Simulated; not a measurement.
InF₃ (R-3c, No. 167; cell taken from a computed entry) was calculated with PBE-D3(BJ) (PAW).

Run with plane-wave cutoff 500 eV, scalar-relativistic PAW data made under PBE.

Computed at the level's own relaxed cell.

Estimate the equilibrium volume per atom, lattice parameter a and c axis length that the calculation returns.


equilibrium volume per atom: 15.15 Å³/atom
lattice parameter a: 5.340 Å
c axis length: 14.720 Å

Note: the relaxation could not lower the start's symmetry, so the cell can be a saddle point above a distorted one.

Spin–orbit coupling is not included.

The program is a quantum-chemistry and plane-wave code.
